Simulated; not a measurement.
Cost and result by functional for the adsorption energy of O on the 1x1 (111) surface of fcc Pt, one in a 2x2 cell, started at the site 'bridge Pt-Pt (span 2.8 Å)', in the program (plane waves, PAW). Single points on the PBE structure, on one kind of machine; costs are rough ratios of the slab run's core time (references not counted) to the cheapest single point. r2SCAN's cost holds its higher cutoff (500 against 420 eV). Differences are taken against r2SCAN for comparison alone: no measured value is at hand, so the table doesn't rank accuracy.

Set-up: 17 atoms, 6.9 Å thick at the start under the adsorbate (thin: gaps and levels are the slab's own); mesh 6x6x1; 0.1 eV smearing; dipole correction on; 8 atoms held, the rest relaxed; symmetry of the start imposed; no spin, no spin-orbit, no U, no dispersion correction. At the end it is bonded to 3 Pt. In PBE it is, or lies within 0.03 eV of, the lowest of the starts that converged. These notes are the PBE run's. Adsorption energies are against ½ O2(g). A negative adsorption energy means that the adsorbate is more stable on the surface than in its reference.

| functional | relative cost | adsorption energy (eV) | less r2SCAN (eV) |
|---|---|---|---|
| RPBE | 1 | -0.82 | 0.50 |
| r2SCAN | 2 | -1.32 | 0.00 |
| PBE (the relaxed run's value) | – | -1.11 | 0.21 |

The values span 0.50 eV, while the single points' costs differ by a factor of roughly 2. Differences are of unrounded values.

The program is a first-principles code.
